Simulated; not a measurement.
Base system: BeSe in the zinc blende structure (space group F-43m, No. 216).

```xyz
2
Lattice="0.0000 2.5809 2.5809 2.5809 0.0000 2.5809 2.5809 2.5809 0.0000" Properties=species:S:1:pos:R:3 pbc="T T T"
Se     3.8714     3.8714     3.8714
Be     0.0000     0.0000     0.0000
```

Cartesian axes are those of the cell as printed.

All numbers come from r2SCAN, PAW, 500 eV (spin-orbit coupling left out).

Base values:

```
Item                   Value
-------------------  -------
Band gap             3.12 eV
Smallest direct gap  5.04 eV
```

Perturbation: tensor shear ε_yz = −1.26 % (engineering shear γ = -0.0252), atoms relaxed at fixed cell.

Question: Predict the new band gap, energy relative to the base, smallest direct gap and stress.

Answer: The band gap falls by 0.12 eV (3.12 eV → 3.00 eV); the energy increases by 2.4 meV/atom; the smallest direct gap drops by 0.18 eV to 4.86 eV; the stress (xx, yy, zz, yz, xz, xy; compression positive) amounts to (0.00, 0.06, 0.06, 1.78, 0.00, 0.00) GPa.

The cells carry an imposed strain or load. Stability against distortions was not tested.
